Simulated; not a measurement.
A geometry from early in the relaxation of a sheet of graphene (4 atoms a cell), at the in-plane lattice given.

```xyz
4
Lattice="5.0200 0.0000 0.0000 -1.2550 2.1737 0.0000 0.0000 0.0000 18.5000" Properties=species:S:1:pos:R:3 pbc="T T T"
C      0.0252     0.0297     8.3489
C      0.0230     1.4621     8.0007
C      2.4983    -0.0220     8.2916
C      2.4802     1.4231     7.9824
```

Slab: 4 atoms; k 7x13x1, smearing 0.05 eV, dipole-corrected; one frame; started from a hand-built bare sheet buckled by about 0.3 Å (graphene relaxes flat), atoms shaken by 0.03 Å; spin-polarised (start moments in μB, atoms counted from 1: C2 1, C4 -1), no spin-orbit, no U. The starting moment vanished.

Question: Which of the free atoms feel forces over three tenths of the largest in PBE with D3(BJ) dispersion run with an electronic-structure code, and what are they?

Answer: 

```json
[
 {"atom": "C1", "Fx (eV/Å)": "-1.24", "Fy": "-1.32", "Fz": "-5.94"},
 {"atom": "C4", "Fx (eV/Å)": "1.82", "Fy": "1.04", "Fz": "5.55"},
 {"atom": "C2", "Fx (eV/Å)": "-1.57", "Fy": "-0.60", "Fz": "5.43"},
 {"atom": "C3", "Fx (eV/Å)": "0.98", "Fy": "0.89", "Fz": "-5.04"}
]
```
